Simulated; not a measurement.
Take KF in the rock salt structure (space group Fm-3m, No. 225; a = 5.3068 Å) as the base. Axes: x, y, z lie along the cube axes.

Calculations: PBEsol, no spin-orbit coupling.

The change: a pure shear with ε_xy = ε_yx = 0.0200, atoms relaxed at fixed cell.

Problem. Predict the stress tensor and what it implies for the stiffness.

Solution. Stress of the strained cell less that of the base (GPa, compression positive):
```
   0.00   -0.55    0.00
  -0.55    0.00    0.00
   0.00    0.00   -0.03
```

Then −Δσ/γ with γ = 2ε = 0.0400 gives secant stiffness values (nonlinear terms included at this strain): C66 ≈ 14 GPa.

Stability against distortions was not tested.
